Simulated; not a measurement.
Take CdSe in the zinc blende structure (space group F-43m, No. 216) as the base.

```xyz
2
Lattice="0.0000 3.0982 3.0982 3.0982 0.0000 3.0982 3.0982 3.0982 0.0000" Properties=species:S:1:pos:R:3 pbc="T T T"
Se     4.6473     4.6473     4.6473
Cd     0.0000     0.0000     0.0000
```

Cartesian axes are those of the cell as printed.

Method: PBE, PAW, 420 eV (scalar-relativistic without spin-orbit coupling), earlier PAW set.

The change: a pure shear with ε_xz = ε_zx = -0.0231; the atoms relax in the strained cell.

Predict the stress tensor and what it implies for the stiffness.

Stress of the strained cell less that of the base (GPa, compression positive):
```
   0.00    0.00    1.00
   0.00   -0.02    0.00
   1.00    0.00    0.00
```

Then −Δσ/γ with γ = 2ε = -0.0462 gives secant stiffness values (nonlinear terms included at this strain): C55 ≈ 22 GPa.

As a check, the harmonic strain energy −½ V₀ Δσ:ε is 4.3 meV/atom; the computed energy rise is 4.3 meV/atom.

Whether these cells are dynamically stable was not tested.
